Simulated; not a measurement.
```xyz
40
Lattice="5.8900 0.0000 0.0000 0.0000 5.8900 0.0000 0.0000 0.0000 47.9964" Properties=species:S:1:pos:R:3 pbc="T T T"
Cs     0.0000     0.0000     2.9933
Br     2.9450     2.9450     3.0101
Sn     2.9450     2.9450     5.9599
Br     2.9450     0.0000     5.9672
Br     0.0000     2.9450     5.9672
Cs     0.0000     0.0000     8.9008
Br     2.9450     2.9450     8.9028
Sn     2.9450     2.9450    11.8495
Br     2.9450     0.0000    11.8495
Br     0.0000     2.9450    11.8495
Cs     0.0000     0.0000    14.7981
Br     2.9450     2.9450    14.7961
Sn     2.9450     2.9450    17.7391
Br     2.9450     0.0000    17.7318
Br     0.0000     2.9450    17.7318
Cs     0.0000     0.0000    20.7056
Br     2.9450     2.9450    20.6889
Sn     2.9450     2.9450    23.6122
Br     2.9450     0.0000    23.5670
Br     0.0000     2.9450    23.5670
Cs     0.0000     0.0000    26.6494
I      2.9450     2.9450    26.7806
Ge     2.9450     2.9450    29.8125
I      2.9450     0.0000    29.7750
I      0.0000     2.9450    29.7750
Cs     0.0000     0.0000    32.8146
I      2.9450     2.9450    32.8251
Ge     2.9450     2.9450    35.8477
I      2.9450     0.0000    35.8477
I      0.0000     2.9450    35.8477
Cs     0.0000     0.0000    38.8808
I      2.9450     2.9450    38.8703
Ge     2.9450     2.9450    41.8829
I      2.9450     0.0000    41.9204
I      0.0000     2.9450    41.9204
Cs     0.0000     0.0000    45.0460
I      2.9450     2.9450    44.9148
Sn     2.9450     2.9450     0.0867
Br     2.9450     0.0000     0.1320
Br     0.0000     2.9450     0.1320
```

Methods: PBE (plane waves to 420 eV, PAW); HSE06 (plane waves to 420 eV, PAW); HSE06 with spin-orbit coupling (plane waves to 420 eV, PAW). Geometries and values that name no level are of the first. Values not marked SOC have no spin–orbit coupling. Its k-point mesh 5×5×1, Fermi–Dirac width 0.01 eV. HSE06 ran on meshes of its own (3×3×1, 4×4×4, 4×4×3); its edges and gaps are taken over the mesh and over extra points off it, mostly where PBE has its edges.

Question: This cell holds two materials in layers. Name them, and give its gap and band alignment.

Answer: A (001) superlattice of 4 unit cells of CsSnBr3 and 4 of CsGeI3 (both in the cubic perovskite type), in-plane lattice that of CsSnBr3; the last plane of CsGeI3 is replaced by that of CsSnBr3, so both interfaces are alike; the cell holds Cs8Br14Sn5I10Ge3 (CsSnBr3 and CsGeI3 held in this type, which need not be the stable form; untilted and non-polar, as the cell's symmetry holds it, where a distortion can lie lower). Offsets are the edge of CsGeI3 less that of CsSnBr3.
- strain of bulk CsGeI3 held on this lattice, in plane and along the normal: -1.64 %, then +0.65 %
- PBE gap of the superlattice over the mesh and listed points off it: 0.44 eV
- HSE06 gap of the superlattice over the mesh and listed points off it: 0.73 eV
- HSE06+SOC gap of the superlattice over the mesh and listed points off it: 0.58 eV
- valence offset, CsGeI3 less CsSnBr3 (PBE): -0.29 eV
- valence offset, CsGeI3 less CsSnBr3 (HSE06 edges on the PBE line-up): -0.27 eV
